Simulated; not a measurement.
## Response to strain in InN

Base system: InN in the wurtzite structure (space group P6_3mc, No. 186; a = 3.5373 Å, c = 5.7140 Å). Axes: x lies along a and z along c of the hexagonal cell.

Strains are applied to the cell and any free atomic positions relax; under biaxial strain the out-of-plane vector relaxes too; under stress the whole cell relaxes.

All numbers come from PBEsol/PAW, spin-orbit coupling left out, earlier PAW set.

Notes on the quantities. pressure: mean of the normal stresses, compression positive; energy relative to the base: free energy F.

| change | volume per atom | pressure | energy relative to the base | band gap |
|---|---|---|---|---|
| base | 15.48 Å³ | 0.0 GPa | 0 meV/atom | zero |
| biaxial strain −1.72 %, plane normal [001], relaxed out of plane | 15.15 Å³ | 3.0 GPa | – | zero |
| biaxial strain +3.68 %, plane normal [001], relaxed out of plane | 16.12 Å³ | -5.4 GPa | – | zero |
| isotropic strain −5.62 % | 13.01 Å³ | 35.0 GPa | +0.230 eV/atom | 0.20 eV |
| isotropic strain −2.54 % | 14.33 Å³ | 12.5 GPa | +42 meV/atom | zero |
| isotropic strain −1.99 % | 14.57 Å³ | 9.4 GPa | +25 meV/atom | zero |
| uniaxial strain ε_xx = −3.11 % | 15.00 Å³ | 4.6 GPa | +10 meV/atom | zero |
| uniaxial strain ε_yy = +2.87 % | 15.92 Å³ | -3.7 GPa | +8.3 meV/atom | zero |
| uniaxial strain ε_yy = +5.93 % | 16.40 Å³ | ? | ? | zero |
| uniaxial stress, 8 GPa tension along z | 15.80 Å³ | – | +16 meV/atom | zero |

Question: What belongs in the blanks?

Answer: 
- uniaxial strain ε_yy = +5.93 %, pressure: -7.0 GPa
- uniaxial strain ε_yy = +5.93 %, energy relative to the base: +35 meV/atom

A case with no gap was solved on a k-mesh chosen for an insulator, which is coarse for it. Stability under load was not tested beyond the relaxation. The final runs are not spin-polarised. Gaps under 0.05 eV, about the width of the smearing, are given as zero. A zero or small gap of InN can be the functional's error rather than a property of the material.
